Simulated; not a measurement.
For LaSi₂ (I4₁/amd, No. 141), LDA (plane waves, PAW) gives:

```
Item                   Value
------------------  --------
lattice constant a   4.235 Å
c axis length       13.777 Å
```

Q: What does PBE (PAW) give for the same quantities?

A: 
- lattice constant a: 4.333 Å (grows by 2.3 %)
- lattice parameter c: 13.905 Å (goes up by 0.9 %)

Changes are worked out from the printed values.

Unless a cell is named, each level is at its own relaxed cell (LDA 20.59, PBE 21.75 Å³/atom).

The program's density-functional and Hartree–Fock values are scalar-relativistic unless marked +SOC, with PAW data made under PBE.
